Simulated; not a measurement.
Structures of equal composition on the (111) surface of fcc Ni, ferromagnetic: a layer of Mn in place of the second plane; a layer of Mn in place of the third plane. The slabs share one bottom face, and each structure is named by its start. These are constructed structures in small cells; real faces may alloy, dewet or reconstruct in larger ones, and not all known structures of the face are among them. Slabs of about 10 Å with all that they carry, Fermi-Dirac smearing of 0.1 eV. Bottom of the slabs: a bare face, its two planes held. Relaxed from the named starts with such symmetry as they have, on meshes of like density; energies extrapolated to zero smearing; no spin-orbit coupling, no U. Both runs are spin-polarised, with the Mn moments parallel to those of Ni. In the third plane, Mn started at 4 μB and ended in a low-moment state of 0.9 μB. Mn antiparallel to Ni, and antiferromagnetic order within the Mn layer (which needs a larger cell), are not among the states compared; they may lie lower and change the ranking.

Calculation: PBE (plane waves to 420 eV, PAW).

**Question.** Rank these by energy per 1x1 cell (lowest first), as PBE gives it.

**Answer.** a layer of Mn in place of the second plane (0.000 eV [spin, 4.5 μB a cell]), a layer of Mn in place of the third plane (0.099 eV [spin, 3.5 μB a cell])
